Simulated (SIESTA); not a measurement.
A self-consistent single point of Bi2Te3 (R3m, 5 atoms in the cell) with SIESTA.

Level of theory: GGA PBE, numerical atomic orbitals DZP, PseudoDojo PBE standard norm-conserving potentials (rewritten from UPF to PSML) run with SIESTA.

```xyz
5
Lattice="10.2929 -2.2010 0.0000 10.2929 2.2010 0.0000 9.8223 0.0000 3.7830" Properties=species:S:1:pos:R:3 pbc="T T T"
Bi    12.2128     0.0000     1.5194
Bi    18.2448     0.0000     2.2698
Te     0.0000     0.0000     0.0000
Te     6.3857     0.0000     0.7944
Te    24.0223     0.0000     2.9886
```

Reference input (self-consistent single point, DFT, GGA PBE, numerical atomic orbitals DZP, PseudoDojo PBE standard norm-conserving potentials (rewritten from UPF to PSML)): XC.functional = GGA; XC.authors = PBE; potentials = PseudoDojo PBE standard; PAO.BasisSize = DZP; PAO.EnergyShift = 0.01 Ry; MeshCutoff = 300 Ry; kgrid.MonkhorstPack = 3 3 3; OccupationFunction = FD; ElectronicTemperature = 0.01 eV; MaxSCFIterations = 150; SCF.Mixer.Method = Broyden; SCF.Mixer.Weight = 0.25. This run's input differs from it in these lines:

```diff
@@ -29,3 +29,3 @@
 PAO.EnergyShift              0.01 Ry
-MeshCutoff                   300 Ry
+MeshCutoff                   255 Ry
 %block kgrid.MonkhorstPack
```

Output, abridged:

```
        iscf     Eharris(eV)        E_KS(eV)     FreeEng(eV)     dDmax    Ef(eV) dHmax(eV)
   scf:    1   -13005.888484   -13000.367688   -13000.367688  0.561541 -2.877354  5.315297
   scf:    2   -13000.235092   -13001.052131   -13001.052132  0.137091 -2.977709  3.445353
   scf:    3   -13001.486174   -13001.528746   -13001.528746  0.072788 -3.040939  1.905159
   scf:    4   -13001.722128   -13001.646592   -13001.646592  0.050069 -3.161586  0.909643
   scf:    5   -13001.678728   -13001.665910   -13001.665910  0.020321 -3.235147  0.191612
   [... 5 lines left out ...]
   scf:   11   -13001.667342   -13001.667342   -13001.667342  0.000030 -3.243936  0.000926
   scf:   12   -13001.667342   -13001.667342   -13001.667342  0.000020 -3.243894  0.000616
   scf:   13   -13001.667342   -13001.667342   -13001.667342  0.000011 -3.243902  0.000342
   scf:   14   -13001.667342   -13001.667342   -13001.667342  0.000009 -3.243885  0.000311
SCF Convergence by DM+H criterion
max |DM_out - DM_in|         :     0.0000092854
max |H_out - H_in|      (eV) :     0.0003112126
SCF cycle converged after 14 iterations

Using DM_out to compute the final energy and forces

siesta: E_KS(eV) =           -13001.6673

siesta: E_KS - E_eggbox =    -13001.6673

siesta: Atomic forces (eV/Ang):
     1   -0.633376   -0.000000   -0.078797
     2    0.370418    0.000000    0.046083
     3    0.075894   -0.000000    0.009442
     4   -0.306613   -0.000000   -0.038145
     5    0.493788    0.000000    0.061431
   Tot    0.000110   -0.000000    0.000014
   Max    0.633376
   Res    0.244353    sqrt( Sum f_i^2 / 3N )
   Max    0.633376    constrained

Stress tensor Voigt[x,y,z,yz,xz,xy] (kbar):      -19.76      -25.89      -25.79       -0.00        0.76       -0.00
   [... lines left out ...]
siesta: FreeEng =    -13001.667342
siesta: Cell volume =        171.400923 Ang**3
siesta:          23.81239559         -4.42867688  kBar
   [... lines left out ...]
              2.005   2.004   2.003   2.005   2.003   0.065   0.049   0.028

              0.077   0.036

mulliken: Qtot =       78.000

Mulliken Atomic Populations:
Atom #   charge [q] valence [e]  Species
     1     0.005756   14.994244  Bi
     2    -0.002134   15.002134  Bi
     3    -0.008271   16.008271  Te
     4     0.000214   15.999786  Te
     5     0.004436   15.995564  Te
 Total    -0.000000
```

The run converged in 14 iterations. Against the reference run the free energy drops by 3.3 meV/atom, the pressure hardly changes (2.35 to 2.38 GPa), the largest force hardly changes (0.639 to 0.638 eV/Å) and the gap on the mesh stays at 0.302 eV.

The starting cell has typed, rounded lattice constants, without a prior relaxation at this level. Its lattice was rescaled by up to half a per cent. One atom was moved a little off its site on purpose. Spin-orbit coupling is off. Values carry the incompleteness of an atom-centred basis.

Cost on one core of a shared machine: roughly 3 min.
